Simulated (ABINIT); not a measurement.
Checking a run of ABINIT on YMgAlGe2 (P3m1, 5 atoms in the cell). The aim is a self-consistent single point with DFT, PBEsol, plane waves, norm-conserving pseudopotentials (PseudoDojo nc-sr-04 PBEsol standard).

Cell that was meant: a = 4.2312 Å, b = 4.2312 Å, c = 6.7554 Å, α = 90.00°, β = 90.00°, γ = 120.00°.

Part of the input:

```
         0.3333333333    0.6666666667    0.6296500000
         0.3333333333    0.6666666667    0.2443700000
         0.6666666667    0.3333333333    0.7592700000
ecut 6.3
occopt 3
tsmear 0.1 eV
nband 34
```

Output, abridged:

```
 Symmetries : space group P3 m 1 (#156); Bravais hP (primitive hexag.)

 -outvars: echo values of preprocessed input variables --------
   [... lines left out ...]
     nproj     2     2     2

12 -116133 1 -1 1510                          pspcod,pspxc,lmax,lloc,mmax
     nproj     2     2     0

12 -116133 2 -1 1876                          pspcod,pspxc,lmax,lloc,mmax
     nproj     2     2     2

12 -116133 2 -1 1560                          pspcod,pspxc,lmax,lloc,mmax
     nproj     2     2     2

   4.68778310E+03                                ecore*ucvol(ha*bohr**3)

_setup2: Arith. and geom. avg. npw (full set) are     534.013     533.985
--- !BeginCycle
solver: {iscf: 7, nstep: 50, nline: 4, wfoptalg: 0, }
tolerances: {tolvrs: 1.00E-10, }
...

     iter   Etot(hartree)      deltaE(h)  residm     vres2
 ETOT  1  -202.88287673565    -2.029E+02 5.648E-02 1.307E+04
 ETOT  2  -220.70971348733    -1.783E+01 3.805E-02 6.040E+03
 ETOT  3  -227.03859627696    -6.329E+00 2.063E-01 9.504E+02
 ETOT  4  -227.85839361928    -8.198E-01 3.306E-02 4.863E+02
 ETOT  5  -228.41242399414    -5.540E-01 7.749E-03 1.124E+02
   [... 9 lines left out ...]
 ETOT 15  -228.60770519009     6.522E-10 2.465E-04 4.969E-08
 ETOT 16  -228.60770519027    -1.768E-10 1.186E-04 2.606E-09
 ETOT 17  -228.60770519034    -6.688E-11 5.887E-05 4.552E-10
 ETOT 18  -228.60770519035    -1.734E-11 6.530E-05 7.219E-11
 At SCF step   18       vres2   =  7.22E-11 < tolvrs=  1.00E-10 =>converged.

 Cartesian components of stress tensor (hartree/bohr^3)
  sigma(1 1)=  3.62728834E-02  sigma(3 2)=  0.00000000E+00
  sigma(2 2)=  3.62728834E-02  sigma(3 1)=  0.00000000E+00
  sigma(3 3)=  3.59567035E-02  sigma(2 1)=  6.84835049E-14

 ----iterations are completed or convergence reached----

 reduced coordinates (array xred) for    5 atoms
       0.000000000000      0.000000000000      0.005870000000
       0.666666666667      0.333333333333      0.360830000000
       0.333333333333      0.666666666667      0.629650000000
       0.333333333333      0.666666666667      0.244370000000
       0.666666666667      0.333333333333      0.759270000000
 cartesian forces (eV/Angstrom) at end:
   [... lines left out ...]
 Fermi (or HOMO) energy (eV) =   6.34635   Average Vxc (eV)= -10.33604
total_energy        : -2.28607705190353E+02
   [... lines left out ...]
total_energy_eV     : -6.22073201928840E+03
band_energy         : -1.73368580510168E+01
...

-Cartesian components of stress tensor (GPa)         [Pressure= -1.0641E+03 GPa]
- sigma(1 1)=  1.06718489E+03  sigma(3 2)=  0.00000000E+00
- sigma(2 2)=  1.06718489E+03  sigma(3 1)=  0.00000000E+00
- sigma(3 3)=  1.05788256E+03  sigma(2 1)=  2.01485394E-09

 Calculation completed.
```

Can these results be used? Check the input.

The run is not sound. The fault is a basis or grid far too coarse for these potentials. Far below the cutoff that the potentials were made for, the basis cannot represent the orbitals near the nuclei, and energies, forces and above all the stress go wrong. To fix it, restore the cutoff that the potentials need and check convergence. The run converged in 18 iterations without an error; against the sound input the free energy rises by 285 eV/atom, the pressure goes from 1.38 to -1064 GPa and the largest force goes from 0.178 to 4.460 eV/Å.

The sound input it was made from differs as follows (other fixes are possible):
```diff
-ecut 6.3
+ecut 42
```

With that input, the run converged in 13 iterations: free energy E − TS -7643.75 eV; Fermi level (on the code's own zero) 6.02 eV; pressure 1.38 GPa; largest force (vector length) 0.178 eV/Å (DFT, PBEsol, plane waves, norm-conserving pseudopotentials (PseudoDojo nc-sr-04 PBEsol standard)).

On the sound input: the starting cell comes from a database of computed structures (which also holds hypothetical and non-ambient phases and stackings), without a prior relaxation at this level. Its lattice was rescaled by a random factor within 2.5 % of one.
